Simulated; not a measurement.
Start from CdS in the zinc blende structure (space group F-43m, No. 216; a = 5.927 Å). Axes: x, y, z lie along the cube axes.

All numbers come from PBE/PAW, spin-orbit coupling left out, earlier PAW set.

Base values:

```
Item                             Value
-----------------------------  -------
Band gap                       1.04 eV
Shortest interatomic distance  2.567 Å
```

The change: strain tensor (xx, yy, zz, yz, xz, xy) = (−2.96, +1.21, −0.24, −0.79, +0.80, −0.24) %; the atoms relax in the strained cell.

Estimate the effect on the stress, band gap, largest internal atomic displacement, energy relative to the base and shortest interatomic distance.

The stress (xx, yy, zz, yz, xz, xy; compression positive) is (1.50, 0.75, 1.06, 0.40, -0.42, 0.13) GPa; the band gap drops by 0.04 eV to 1.00 eV; the largest internal atomic displacement amounts to 0.015 Å; the energy rises by 4.3 meV/atom; the shortest interatomic distance shrinks by 0.0194 Å (2.567 Å → 2.547 Å).

Gaps are Kohn–Sham eigenvalue differences; semilocal functionals usually give less than the measured gap. No phonon test of stability was made.
